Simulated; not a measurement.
A 48-atom cell of Nb on the Ru site in hcp Ru, charge 0, off equilibrium (a step of a relaxation). Method: PBE, PAW (plane waves to 420 eV). 4×4×4 shifted k-points, no spin polarisation. The relaxation began from host sites. No random moves were made, so the site's symmetry is held.

```
48
Lattice="8.164 0.000 0.000 0.000 9.427 0.000 0.000 0.000 8.586" Properties=species:S:1:pos:R:3 pbc="T T T"
Nb     0.000     1.568     1.073
Ru     0.000     3.172     3.255
Ru     1.381     0.774     3.255
Ru     1.387     3.962     1.073
Ru     0.000     1.572     5.366
Ru     0.000     3.172     7.478
Ru     1.381     0.774     7.478
Ru     1.383     3.930     5.366
Ru     0.000     6.283     1.073
Ru     0.000     7.863     3.221
Ru     1.364     5.510     3.225
Ru     1.372     8.597     1.073
Ru     0.000     6.277     5.366
Ru     0.000     7.863     7.512
Ru     1.364     5.510     7.508
Ru     1.354     8.622     5.366
Ru     2.756     1.575     1.073
Ru     2.717     3.142     3.218
Ru     4.082     0.777     3.225
Ru     4.082     3.944     1.073
Ru     2.730     1.589     5.366
Ru     2.717     3.142     7.515
Ru     4.082     0.777     7.508
Ru     4.082     3.934     5.366
Ru     2.726     6.286     1.073
Ru     2.729     7.849     3.226
Ru     4.082     5.497     3.222
Ru     4.082     8.624     1.073
Ru     2.729     6.283     5.366
Ru     2.729     7.849     7.506
Ru     4.082     5.497     7.511
Ru     4.082     8.641     5.366
Ru     5.408     1.575     1.073
Ru     5.447     3.142     3.218
Ru     6.783     0.774     3.255
Ru     6.777     3.962     1.073
Ru     5.434     1.589     5.366
Ru     5.447     3.142     7.515
Ru     6.783     0.774     7.478
Ru     6.781     3.930     5.366
Ru     5.438     6.286     1.073
Ru     5.435     7.849     3.226
Ru     6.800     5.510     3.225
Ru     6.792     8.597     1.073
Ru     5.435     6.283     5.366
Ru     5.435     7.849     7.506
Ru     6.800     5.510     7.508
Ru     6.810     8.622     5.366
```

Problem. Which atoms (counted from 1) feel the largest forces, and how much energy is released by the end of this relaxation?

Solution. 
```
atom     Fx     Fy    Fz  size (eV/Å)
----  -----  -----  ----  -----------
Ru12  -0.10   0.29  0.00         0.30
Ru44   0.10   0.29  0.00         0.30
Ru36   0.16  -0.26  0.00         0.30
Ru4   -0.16  -0.26  0.00         0.30
Ru17  -0.29  -0.02  0.00         0.29
Ru33   0.29  -0.02  0.00         0.29
```
Relaxation lowers the energy by 0.031 eV.
